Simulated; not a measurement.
A geometry from early in the relaxation of the (100) surface of cubic SrTiO3 (a phase of room or higher temperature, not the 0 K ground state) in its 1x1 cell (cut with top plane 2 O + Ti, bottom plane 2 O + Ti).

Host crystal: cubic SrTiO3, with a band gap (PBE, scalar-relativistic without spin-orbit coupling).

```yaml
crystal:
  lattice:
    - [3.93679, 0.00000, 0.00000]
    - [0.00000, 3.93679, 0.00000]
    - [0.00000, 0.00000, 27.00000]
  atoms:
    - { symbol: O, position: [0.00000, 0.50000, 0.35373] }
    - { symbol: O, position: [0.50000, 0.00000, 0.35373] }
    - { symbol: Ti, position: [0.50000, 0.50000, 0.35667] }
    - { symbol: O, position: [0.50000, 0.50000, 0.42769] }
    - { symbol: Sr, position: [0.00000, 0.00000, 0.41985] }
    - { symbol: O, position: [0.00000, 0.50000, 0.50000] }
    - { symbol: O, position: [0.50000, 0.00000, 0.50000] }
    - { symbol: Ti, position: [0.50000, 0.50000, 0.50000] }
    - { symbol: O, position: [0.50000, 0.50000, 0.57231] }
    - { symbol: Sr, position: [0.00000, 0.00000, 0.58015] }
    - { symbol: O, position: [0.00000, 0.50000, 0.64627] }
    - { symbol: O, position: [0.50000, 0.00000, 0.64627] }
    - { symbol: Ti, position: [0.50000, 0.50000, 0.64333] }
```

Set-up: 13 atoms, O8Sr2Ti3, 7.9 Å thick at the start (thin: gaps and levels are the slab's own); mesh 6x6x1; 0.025 eV smearing; dipole correction on; one frame; held to the start's symmetry, so lower structures may exist; no spin, no spin-orbit, no U.

**Question.** Which of the free atoms feel forces over three tenths of the largest in PBE, and what are they?

**Answer.** 

```csv
atom,Fx (eV/Å),Fy,Fz
O4,0.00,0.00,-1.91
O9,0.00,0.00,1.91
Ti3,0.00,0.00,1.23
Ti13,0.00,0.00,-1.23
Sr5,0.00,0.00,0.72
Sr10,0.00,0.00,-0.72
```
